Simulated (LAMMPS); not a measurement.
Atomistic model of a symmetric tilt boundary about [1-10] in Cu (fcc), boundary plane (221) of one grain on (-2-21) of the other.

Method: classical force field (static), pair style eam, the elements' _smf7.eam files (smf7); code LAMMPS.

```
Item                                                   Result
------------------------------------  -----------------------
boundary energy (lowest found)                     0.790 J/m²
excess volume                                          0.20 Å
Σ                                                           9
rotation about the axis                               141.1 °
disorientation (full cubic symmetry)                  38.94 °
largest excess energy of an atom                      0.21 eV
lattice constant at 0 K                               3.615 Å
cost                                  roughly 40 core-seconds
```

Potential: the _smf7.eam files of the LAMMPS distribution; the Cu file's header cites Foiles, Phys Rev B 32, 7685 (1985).
